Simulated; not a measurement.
ZrSiO₄ (I4₁/amd, No. 141) was calculated with PBE-D4 (plane waves, PAW).

Numerical settings: plane-wave cutoff 500 eV, 10×10×10 k mesh, gaussian smearing 0.02 eV, scalar-relativistic PAW data made under PBE.

Cell (relaxed at this level):

```cif
data_O8Si2Zr2
_chemical_formula_sum 'Zr2 Si2 O8'
_space_group_name_H-M_alt 'P 1'
_space_group_IT_number 1
_cell_length_a 5.57031
_cell_length_b 5.57031
_cell_length_c 5.57031
_cell_angle_alpha 106.899
_cell_angle_beta 106.899
_cell_angle_gamma 114.747
loop_
_space_group_symop_operation_xyz
  'x, y, z'
loop_
_atom_site_label
_atom_site_type_symbol
_atom_site_fract_x
_atom_site_fract_y
_atom_site_fract_z
_atom_site_occupancy
Zr1 Zr 0.00000 0.00000 0.00000 1
Zr2 Zr 0.75000 0.25000 0.50000 1
Si1 Si 0.50000 0.50000 0.00000 1
Si2 Si 0.25000 0.75000 0.50000 1
O1 O 0.13543 0.31992 0.81551 1
O2 O 0.06992 0.75441 0.68449 1
O3 O 0.50441 0.31992 0.18449 1
O4 O 0.06992 0.38543 0.31551 1
O5 O 0.61457 0.93008 0.68449 1
O6 O 0.68008 0.86457 0.18449 1
O7 O 0.24559 0.93008 0.31551 1
O8 O 0.68008 0.49559 0.81551 1
```

Problem. What does this level give for the band gap?

Solution. 
- band gap = 4.69 eV (on the SCF k mesh)

Measured, for comparison: band gap 6 eV (temperature not stated, not corrected to a static lattice, experimental value as cited; as tabulated in Pruneda and Artacho (2005), arXiv:cond-mat/0410737).

Spin–orbit coupling is not included.

The computed numbers hold no vibrational or temperature effects.

The program is an electronic-structure code.
